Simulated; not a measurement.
Input:

End structure of the (100) surface of silicon (in the relaxation 2 C–Si bonds formed; like top atoms buckled by 0.4 Å), 2 pairs of surface atoms bonded, C on one of 4 atoms under the surface, H on every dangling bond (bottom of the slab: built like the top, H on every dangling bond, free):

```
CELL_PARAMETERS angstrom
      7.73575     0.00000     0.00000
      0.00000     7.73575     0.00000
      0.00000     0.00000    31.50000
ATOMIC_POSITIONS crystal
  Si 0.00000 0.09360 0.30940
  Si 0.00000 0.40593 0.30920
  Si 0.50000 0.09372 0.30919
  Si 0.50000 0.40599 0.30914
  Si 0.25006 0.48674 0.34775
  Si 0.25037 0.01329 0.34794
  Si 0.74994 0.48674 0.34775
  Si 0.74963 0.01329 0.34794
  Si 0.24991 0.25041 0.39502
  Si 0.24987 0.74972 0.38795
  Si 0.75009 0.25041 0.39502
  Si 0.75013 0.74972 0.38795
  Si 0.50000 0.75046 0.43284
  Si 0.50000 0.24946 0.43687
  Si 0.00000 0.75002 0.43285
  Si 0.00000 0.25014 0.43688
  Si 0.50000 0.50000 0.47829
  Si 0.50000 0.00000 0.47829
  Si 0.00000 0.50000 0.47829
  Si 0.00000 0.00000 0.47829
  Si 0.75000 0.00000 0.52171
  Si 0.75000 0.50000 0.52171
  Si 0.25000 0.00000 0.52171
  Si 0.25000 0.50000 0.52171
  Si 0.75261 0.75266 0.56740
  Si 0.75290 0.24838 0.56299
  Si 0.24739 0.75266 0.56740
  Si 0.24710 0.24838 0.56299
  Si 0.00000 0.23642 0.60631
  Si 0.00000 0.79217 0.61321
  Si 0.50000 0.24162 0.60319
  Si 0.50000 0.73899 0.61084
  C  0.00000 0.02795 0.64315
  Si 0.00000 0.50090 0.65006
  Si 0.50000 0.00205 0.64919
  Si 0.50000 0.47292 0.65152
  Si 0.24081 0.38915 0.68704
  Si 0.20971 0.07722 0.67840
  Si 0.75919 0.38915 0.68704
  Si 0.79029 0.07722 0.67840
  H  0.00000 0.02473 0.26478
  H  0.00000 0.47388 0.26449
  H  0.50000 0.02493 0.26456
  H  0.50000 0.47444 0.26448
  H  0.24544 0.43029 0.73369
  H  0.18242 0.99617 0.72124
  H  0.75456 0.43029 0.73369
  H  0.81758 0.99617 0.72124
```

Slab: 48 atoms, 15.2 Å thick at the start with caps and adatoms; k 4x4x1, smearing 0.025 eV, dipole-corrected; 8 atoms held, the rest relaxed; symmetry of the start imposed; no spin, no spin-orbit, no U. It is one candidate, not shown to be the stable structure of the face.

Task: What is the computed highest filled level below the top vacuum level (PBE)?

Result: 4.96 eV

Task: What is the computed gap of the slab on its k-mesh (PBE)?

Result: 0.78 eV
